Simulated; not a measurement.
Terminations of the (111) surface of silicon, measured from the surface 'H on every dangling bond'. Atoms come from or go to: B: alpha boron, Cl: ½ Cl2(g), Ge: germanium, H: ½ H2(g), P: black phosphorus, Si: silicon. ΔE is the energy of forming the row's surface from that one (negative: more stable at these reservoirs); the vacuum level's shift is aligned on the shared bottom. No zero-point or thermal terms. These are constructed structures in small cells; real faces may alloy, dewet or reconstruct in larger ones, and not all known structures of the face are among them. Slabs of about 14 Å, Fermi-Dirac smearing of 0.025 eV. Bottom of the slabs: built like the top, H on every dangling bond, free. Relaxed from the named starts with such symmetry as they have, on meshes of like density; energies extrapolated to zero smearing; spin only where a row says so; no spin-orbit coupling, no U. Brackets mark spin-polarised runs, whose order is one that fits the cell. Where a second, spin-polarised start was run, the lower counts. A dash marks a value that is undefined for that row (no clear gap, or no work function of a gapped slab) or was not read reliably on its mesh.

The numbers are results of PBE (plane waves to 420 eV, PAW), not measurements.

```csv
surface,atoms added per 1x1,ΔE per 1x1 (eV),shift of the vacuum level (eV),work function (eV)
"P on one of 4 atoms under the surface, no caps (like top atoms buckled by 0.9 Å) [spin, 1.0 μB a cell]","-1 H, +0.25 P, -0.25 Si",0.97,0.56,–
"P on one of 4 atoms under the surface, H on every dangling bond [spin start, no net moment]","+0.25 P, -0.25 Si",0.08,-0.34,–
"Ge on all surface atoms, no caps","+1 Ge, -1 H, -1 Si",…,0.17,4.56
"B on one of 4 surface atoms, no caps [spin, 0.9 μB a cell]","+0.25 B, -1 H, -0.25 Si",1.21,0.06,4.47
"Ge on one of 4 atoms of the third shell, Cl on every dangling bond","+1 Cl, +0.25 Ge, -1 H, -0.25 Si",-1.49,1.09,–
"B on one of 4 surface atoms (three bonds, no cap there), Cl on every dangling bond elsewhere","+0.25 B, +0.75 Cl, -1 H, -0.25 Si",-0.76,1.08,–
"Ge on all atoms bonded under the surface atoms, H on every dangling bond","+1 Ge, -1 Si",0.08,-0.02,–
"Ge on all surface atoms, H on every dangling bond","+1 Ge, -1 Si",…,0.01,–
"Ge on one of 4 atoms of the third shell, H on every dangling bond","+0.25 Ge, -0.25 Si",…,0.00,–
"B on one of 4 atoms under the surface, H on every dangling bond [spin start, no net moment]","+0.25 B, -0.25 Si",0.28,0.53,5.47
"Cl on a one-bond Si at depth 0.0 Å, H on the other 3 dangling bonds","+0.25 Cl, -0.25 H",-0.40,0.45,–
"Cl on 3 of 4 dangling bonds, none on a one-bond Si at depth 0.0 Å [spin, 1.0 μB a cell]","+0.75 Cl, -1 H",-0.87,0.98,–
```

Q: Fill in the missing entries.

A: 
- Ge on all surface atoms, no caps, ΔE per 1x1 (eV): 1.06
- Ge on all surface atoms, H on every dangling bond, ΔE per 1x1 (eV): 0.19
- Ge on one of 4 atoms of the third shell, H on every dangling bond, ΔE per 1x1 (eV): 0.02
